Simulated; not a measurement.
**NbZn3Ga3 (space group R-3m, No. 166; a cell from a computed database, its experimental status unchecked)**

```cif
data_Ga9Nb3Zn9
_chemical_formula_sum 'Nb3 Zn9 Ga9'
_space_group_name_H-M_alt 'R-3m :H'
_space_group_IT_number 166
_space_group_name_Hall '-R 3 2"'
_cell_length_a 5.38791
_cell_length_b 5.38791
_cell_length_c 13.75740
_cell_angle_alpha 90.000
_cell_angle_beta 90.000
_cell_angle_gamma 120.000
loop_
_atom_site_label
_atom_site_type_symbol
_atom_site_symmetry_multiplicity
_atom_site_Wyckoff_symbol
_atom_site_fract_x
_atom_site_fract_y
_atom_site_fract_z
_atom_site_occupancy
Nb1 Nb 3 a 0.00000 0.00000 0.00000 1
Zn1 Zn 9 d 0.50000 0.50000 0.50000 1
Ga1 Ga 9 e 0.00000 0.50000 0.00000 1
```
(The calculation used a cell of 7 atoms; values per cell refer to that cell.)

Calculations: PBEsol/PAW, no spin-orbit coupling. k-mesh 11×11×11 (Γ-centred); smearing 0.05 eV (Fermi–Dirac).

| Quantity | Result |
|---|---|
| Volume per atom | 16.47 Å³ |
| Density | 7.18 g/cm³ |
| Band gap | zero |
| Total energy | -3652.733 eV/atom (σ→0; compares only within this code and set-up) |

Whether these cells are dynamically stable was not tested. All final runs are without spin polarisation. The density of states at the Fermi level is low, 0.23 states/eV per atom, and gives no hint of magnetism.
